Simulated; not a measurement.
Base system: Al₂O₃ in the corundum structure (space group R-3c, No. 167).

```yaml
crystal:
  lattice:
    - [2.40441, 1.38819, 4.37462]
    - [-2.40441, 1.38819, 4.37462]
    - [0.00000, -2.77638, 4.37462]
  atoms:
    - { symbol: Al, position: [0.64785, 0.64785, 0.64785] }
    - { symbol: Al, position: [0.14785, 0.14785, 0.14785] }
    - { symbol: Al, position: [0.35215, 0.35215, 0.35215] }
    - { symbol: Al, position: [0.85215, 0.85215, 0.85215] }
    - { symbol: O, position: [0.75000, 0.44383, 0.05617] }
    - { symbol: O, position: [0.05617, 0.75000, 0.44383] }
    - { symbol: O, position: [0.25000, 0.55617, 0.94383] }
    - { symbol: O, position: [0.55617, 0.94383, 0.25000] }
    - { symbol: O, position: [0.94383, 0.25000, 0.55617] }
    - { symbol: O, position: [0.44383, 0.05617, 0.75000] }
```

Method: PBE (plane waves to 420 eV, PAW, no spin-orbit coupling).

Base values:

The smallest direct gap is 5.85 eV. The width of the top valence band comes out as 0.60 eV.

Now apply this change: every lattice vector is stretched by 3.00 %, atoms relaxed at fixed cell.

Problem. Estimate the effect on the smallest direct gap.

Solution. The smallest direct gap decreases by 1.04 eV, from 5.85 eV to 4.81 eV.

Problem. How does this affect the width of the top valence band?

Solution. The width of the top valence band shrinks by 0.08 eV (0.60 eV → 0.52 eV).

The base cell is relaxed at zero pressure; only the stretched cell carries an imposed strain. No phonon test of stability was made.

The program is a quantum-chemistry and plane-wave code.
